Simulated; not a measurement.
Surface energy of the (321) surface of bcc Nb in its 1x1 cell, outermost plane spacing 0.88 Å in the ideal cut, worked from total energies, which count from the potentials' own zero.

Level of theory: PBEsol, at the PBE geometry (plane waves to 420 eV, PAW).

Slab: 12 atoms, 9.7 Å thick at the start (thin: gaps and levels are the slab's own); k 13x6x1, smearing 0.1 eV, dipole-corrected; single point; on the structure that PBE left under its start's symmetry; no spin, no spin-orbit, no U.

```json
[
 {"quantity": "slab, Nb12", "value": "-53938.8095 eV"},
 {"quantity": "bulk cell, Nb, on the slab's in-plane mesh", "value": "-4495.4421 eV"},
 {"quantity": "area of one face", "value": "20.508 Å²"}
]
```

### Question
What surface energy follows, as the mean over the slab's two faces?

### Answer
the slab holds N = 12 bulk cells, so E(slab) − N·E(bulk) = 6.496 eV. Divided by 2A = 41.02 Å² this is 158.4 meV/Å², and with 1 eV/Å² = 16.02 J/m², γ = 2.54 J/m².
